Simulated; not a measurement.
Consider TiB$_{2}$ (space group P6/mmm, No. 191; a = 3.017 Å, c = 3.185 Å). Axes: x lies along a and z along c of the hexagonal cell.

Calculations: plane-wave PAW DFT at the PBEsol level (unnamed code 420 eV), no spin-orbit coupling.

One change was made to it. Results:

```csv
quantity,base,after
shortest interatomic distance,1.742 Å,1.779 Å
"pressure (mean of the normal stresses, compression positive)",0.0 GPa,-9.0 GPa
band gap,zero,zero
```

### Question
Which of these changes matches the shifts?
A) isotropic strain −1.32 %
B) isotropic strain +2.66 %
C) biaxial strain +2.11 %, plane normal [001], cell length along the normal relaxed
D) uniaxial strain ε_yy = −2.79 %, other cell strains held at zero

### Answer
C, biaxial strain +2.11 %, plane normal [001]. For comparison, the pressure in the other runs: isotropic strain −1.32 % gives 11.5 GPa; isotropic strain +2.66 % gives -18.1 GPa; uniaxial strain ε_yy = −2.79 % gives 8.7 GPa.

A case with no gap was solved on a k-mesh chosen for an insulator, which is coarse for it. Stability against distortions was not tested. All final runs are without spin polarisation.
